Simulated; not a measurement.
Structures of equal composition on the (0001) surface of wurtzite AlN (Al plane on top): 2x2 Si adatom at H3; 2x2 Si adatom at T4. The slabs share one bottom face, and each structure is named by its start. These are constructed structures in small cells; real faces may alloy, dewet or reconstruct in larger ones, and not all known structures of the face are among them. Slabs of about 13 Å with all that they carry, Fermi-Dirac smearing of 0.025 eV. Bottom of the slabs: H caps. Relaxed from the named starts with such symmetry as they have, on meshes of like density; energies extrapolated to zero smearing; no spin-orbit coupling, no U. Spin-polarised runs, if any, are marked in brackets, and their order is one that fits the cell; the others ran without spin. Where a second, spin-polarised start was run, the lower counts.

Host crystal: wurtzite AlN, with a band gap (PBE, scalar-relativistic without spin-orbit coupling).

Calculation: r2SCAN, at the PBE geometry (plane waves to 500 eV, PAW).

Q: Order them by energy per 1x1 cell (lowest first) at the level r2SCAN, at the PBE geometry.

A: 2x2 Si adatom at T4 (0.000 eV [spin, 1.0 μB a 2x2 cell], gap 0.39 eV on the mesh), 2x2 Si adatom at H3 (0.066 eV [spin, 1.0 μB a 2x2 cell], gap 0.85 eV on the mesh)
